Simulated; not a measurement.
Start from KMgF3 in the cubic perovskite structure (space group Pm-3m, No. 221; a = 4.054 Å). Axes: x, y, z lie along the cube axes.

Calculations: plane-wave PAW DFT at the PBE level (unnamed code 420 eV), spin-orbit coupling left out.

Perturbation: every lattice vector is shortened by 1.20 %; the atoms relax in the strained cell.

Predict the stress tensor and what it implies for the stiffness.

Stress of the strained cell less that of the base (GPa, compression positive):
```
   2.60    0.00    0.00
   0.00    2.60    0.00
   0.00    0.00    2.60
```

Then B = −ΔP/(ΔV/V₀) with ΔV/V₀ = -0.0356 gives secant stiffness values (nonlinear terms included at this strain): B ≈ 73 GPa.

Stability against distortions was not tested.
